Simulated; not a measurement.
Base system: MoSe2 in the 2H-MoS2 type structure (space group P6_3/mmc, No. 194; a = 3.228 Å, c = 12.347 Å).

Levels (PAW): PBEsol-D3(BJ) (420 eV, spin-orbit coupling left out); PBEsol+SOC (420 eV, noncollinear with spin-orbit coupling).

Its gap is 0.54 eV with PBEsol-D3(BJ) and 0.53 eV with PBEsol+SOC.

Modification: the layers are restacked (two layers a cell, second turned by 180° and shifted by (a₁+a₂)/3, start P6_3/mmc; shifts [u, v] are in units of the layer's in-plane vectors (at 120° in hexagonal layers), while a₁, a₂ are such vectors taken at 60°) and relaxed. In this hypothetical stacking the Se atoms of neighbouring layers sit directly over one another, and c grows to 13.584 Å.

With PBEsol-D3(BJ) the gap becomes 1.02 eV.

**Question.** If the PBEsol+SOC correction stayed the same, what would the PBEsol+SOC gap be, and what does the PBEsol+SOC run give?

**Answer.** A rigid correction of -0.01 eV gives 1.01 eV. The PBEsol+SOC run gives 1.01 eV, so the two effects roughly add.

Some levels are single points on a geometry relaxed with another level. The spin-orbit shifts are approximate. Each relaxation kept the symmetry of its starting cell; stability was not tested.
